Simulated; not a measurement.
## Point-defect migration in BeS (F-43m)

Some mobile defects of BeS (F-43m). The numbers are results of PBE, PAW (plane waves to 420 eV), not measurements.

Each figure is the lowest single hop between equivalent sites among the routes that converged and passed our checks, counted from the lowest site run. It need not be the barrier to long-range diffusion, and untried routes may lie lower. Climbing-image NEB, static nuclei, fixed cells, no finite-size correction. Saddle orders were checked for a part of the study's bands only and are not shown. Vacancies start on their lattice site; split forms were not set up. Charge states are imposed.

```csv
Defect,Route,Hop (Å),Direction in the unit cell,Neighbours at the saddle,Cell,Barrier (eV)
"S vacancy, charge +2",a nearby S jumps into the vacancy,3.47,"(0.00, -0.50, 0.50)","Be at 1.95, 2 Be at 2.31 Å","64 sites, 2×2×2 shifted",2.29
"S vacancy, charge 0",a nearby S jumps into the vacancy,3.35,"(0.00, -0.49, 0.49)","Be at 1.94, 2 Be at 2.46, 2 Be at 2.49 Å","64 sites, 2×2×2 shifted",___
"Be vacancy, charge -2",a nearby Be jumps into the vacancy,3.36,"(0.00, 0.49, -0.49)","S at 1.97, 2 S at 2.43, 2 S at 2.45 Å","64 sites, 2×2×2 shifted",1.57
```

Question: Fill in the missing entries.

Answer: 
- S vacancy, charge 0, Barrier (eV): 3.78
